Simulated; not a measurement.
Consider YN in the rock salt structure (space group Fm-3m, No. 225; a = 4.856 Å). Axes: x, y, z lie along the cube axes.

Calculations: PBEsol, no spin-orbit coupling.

Strains are applied to the cell and any free atomic positions relax; under biaxial strain the out-of-plane vector relaxes too; under stress the whole cell relaxes.

One change was made to it. Results:

| quantity | base | after |
|---|---|---|
| volume per atom | 14.31 Å³ | 14.59 Å³ |
| band gap | 0.08 eV | zero |
| energy relative to the base (free energy F) | 0 meV/atom | +11 meV/atom |

Q: Which change produced these results?
(A) uniaxial stress, 8 GPa tension along z
(B) isotropic strain −2.05 %
(C) strain tensor (xx, yy, zz, yz, xz, xy) = (−2.27, −1.45, +1.38, +0.39, +0.55, −0.85) %
(D) biaxial strain −1.64 %, plane normal [001], relaxed out of plane

A: A, uniaxial stress, 8 GPa tension along z. For comparison, the energy relative to the base in the other runs: isotropic strain −2.05 % gives +31 meV/atom; biaxial strain −1.64 %, plane normal [001], relaxed out of plane gives +10 meV/atom; strain tensor (xx, yy, zz, yz, xz, xy) = (−2.27, −1.45, +1.38, +0.39, +0.55, −0.85) % gives +17 meV/atom.

A case with no gap was solved on a k-mesh chosen for an insulator, which is coarse for it. Stability under load was not tested beyond the relaxation. The final runs are not spin-polarised. Gaps under 0.05 eV, about the width of the smearing, are given as zero. The zero or small gap of YN can change with the level of theory.
